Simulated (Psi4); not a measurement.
Psi4 1.11, PBE0/def2-svp: In(Cl)(OH)2(NH3) (N.[OH][In]([OH])[Cl]), 10 atoms. The geometry is a generated start, not checked to be a minimum at this level.

```json
{
  "task": "energy",
  "method": "pbe0",
  "basis": "def2-svp",
  "memory": "3 GB",
  "maxiter": "100",
  "keys_of_the_molecule_block": "symmetry c1",
  "scf_type": "df (default)",
  "e_convergence": "1e-06 (default)",
  "d_convergence": "1e-06 (default)",
  "dft_radial_points": "75 (default)",
  "dft_spherical_points": "302 (default)",
  "effective_core_potentials": "those of the basis set, past Kr",
  "basis_functions": "111",
  "grid_points": "215567"
}
```

```xyz
10

In    -0.4375     0.6224     0.5196
Cl    -0.2562     2.8574     0.1353
O      0.1172    -0.1810     2.2081
H     -0.2324    -1.0681     2.2666
O     -1.7598    -0.4286    -0.4875
H     -2.6557    -0.3709    -0.1593
N      1.1677    -0.2400    -0.9388
H      1.5877    -1.0863    -0.5653
H      1.8991     0.3877    -1.2587
H      0.5699    -0.4927    -1.7200
```

With the defaults (diis = true, scf_initial_accelerator = adiis, damping_percentage = 0, diis_max_vecs = 10, guess = auto, which took SAD, soscf = false, soscf_start_convergence = 0.01) it converges in 10 SCF iterations. One run each on 2 threads, with these changes:
- scf_initial_accelerator = none
- soscf = true, soscf_start_convergence = 0.001
- guess = core
- diis_max_vecs = 3
- guess = sadno
- guess = gwh
- diis_max_vecs = 6
- diis = false, scf_initial_accelerator = none, damping_percentage = 60
- damping_percentage = 20

Q: Which of these changes keep the SCF from converging, or lead it to another solution?

A: No convergence: diis = false, scf_initial_accelerator = none, damping_percentage = 60 (the run ends without SCF convergence in 100 iterations). The rest reach the solution of the defaults.

| setting | SCF iterations | JK calls | end |
|---|---|---|---|
| soscf = true, soscf_start_convergence = 0.001 | 7 | 18 | same solution |
| the defaults | 10 | 11 | same solution |
| guess = sadno | 10 | 10 | same solution |
| scf_initial_accelerator = none | 10 | 11 | same solution |
| diis_max_vecs = 6 | 10 | 11 | same solution |
| diis_max_vecs = 3 | 11 | 12 | same solution |
| guess = gwh | 11 | 11 | same solution |
| guess = core | 14 | 14 | same solution |
| damping_percentage = 20 | 19 | 20 | same solution |
| diis = false, scf_initial_accelerator = none, damping_percentage = 60 | 100 | 101 | no convergence |

An SOSCF iteration holds several JK calls; a Hückel guess adds calls on atoms.
